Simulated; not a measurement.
Substrate model: Si(111) 1x1 surface, 6 top atoms, 3 bilayers, bottom bilayer H-capped and fixed, every top atom capped by H; cell 11.5 x 6.6 Å; two neighbouring H replaced by OH; about 7 Å thick over the host's atoms, 18 atoms held. All values below come from PBE-D3(BJ) (plane waves to 420 eV, PAW). Sampling: 1x2x1 k points. The slab states were run without spin polarisation. No spin-orbit coupling. No Hubbard U. Results hold for this slab, coverage and mesh. Energies are static: no zero-point or thermal part. Each state was relaxed from one prepared geometry.

End state of this step: SiH4 reduces the fragment of WF6: H goes to W and F to Si. Atoms near the product:

```csv
atom,x (Å),y (Å),z (Å)
Si(0),-0.004,13.326,9.553
H(14),-0.011,13.393,11.047
H(29),3.838,13.218,10.953
W(a0),3.874,9.930,12.398
F(a3),2.505,10.200,13.661
F(a4),5.230,10.298,13.646
F(a5),3.950,8.144,13.082
F(a6),1.454,13.072,12.901
Si(d0),1.626,13.138,14.519
H(d1),3.838,11.652,12.428
H(d2),0.612,12.216,15.099
H(d3),3.005,12.730,14.884
H(d4),1.348,14.542,14.926
```

Task: What energy does it take to move SiH3F into the gas, one a cell, with the surface relaxed behind it, and what are its closest contacts before it leaves?

Result: 0.32 eV. Its closest contacts to the rest of the cell: F(a6)...H(14) 2.38 Å, H(d3)...H(d1) 2.81 Å, F(a6)...H(d1) 2.81 Å.
